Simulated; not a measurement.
Starting structure for H on the 1x1 (111) surface of fcc Cu, one in a 2x2 cell, started at the site 'bridge Cu-Cu (span 2.6 Å)'.

```yaml
crystal:
  lattice:
    - [5.13360, 0.00000, 0.00000]
    - [-2.56680, 4.44582, 0.00000]
    - [0.00000, 0.00000, 25.50000]
  atoms:
    - { symbol: Cu, position: [0.16667, 0.33333, 0.37817] }
    - { symbol: Cu, position: [0.16667, 0.83333, 0.37817] }
    - { symbol: Cu, position: [0.66667, 0.33333, 0.37817] }
    - { symbol: Cu, position: [0.66667, 0.83333, 0.37817] }
    - { symbol: Cu, position: [0.33333, 0.16667, 0.45940] }
    - { symbol: Cu, position: [0.33333, 0.66667, 0.45940] }
    - { symbol: Cu, position: [0.83333, 0.16667, 0.45940] }
    - { symbol: Cu, position: [0.83333, 0.66667, 0.45940] }
    - { symbol: Cu, position: [0.00000, 0.00000, 0.54060] }
    - { symbol: Cu, position: [0.00000, 0.50000, 0.54060] }
    - { symbol: Cu, position: [0.50000, 0.00000, 0.54060] }
    - { symbol: Cu, position: [0.50000, 0.50000, 0.54060] }
    - { symbol: Cu, position: [0.16667, 0.33333, 0.62183] }
    - { symbol: Cu, position: [0.16667, 0.83333, 0.62183] }
    - { symbol: Cu, position: [0.66667, 0.33333, 0.62183] }
    - { symbol: Cu, position: [0.66667, 0.83333, 0.62183] }
    - { symbol: H, position: [0.16667, 0.08333, 0.66418] }
```

The numbers are results of PBE (plane waves to 420 eV, PAW), not measurements.

Slab: 17 atoms, 6.2 Å thick at the start under the adsorbate (thin: gaps and levels are the slab's own); k 6x6x1, smearing 0.1 eV, dipole-corrected; 8 atoms held, the rest relaxed; held to the start's symmetry, so lower structures may exist; no spin, no spin-orbit, no U, no dispersion correction. Held atoms (counted from 1): 1, 2, 3, 4, 5, 6, 7, 8.

### Question
Which atoms move most when this structure relaxes, how far, and what energy is gained?

### Answer
the energy falls by 0.16 eV. At the end it is bonded to 3 Cu. In PBE it is, or lies within 0.03 eV of, the lowest of the starts that converged. Moves over a fifth of the largest (Å, atoms counted from 1):

```tsv
atom	Δx	Δy	Δz
H17	0.62	0.36	-0.12
```

Path of the relaxation:

```csv
step,E − E_final (eV),largest force component (eV/Å)
1,0.156,0.289
2,0.147,0.203
4,0.139,0.022
5,0.138,0.037
6,0.113,0.163
7,0.057,0.211
9,0.000,0.013
10,0.000,0.012
```
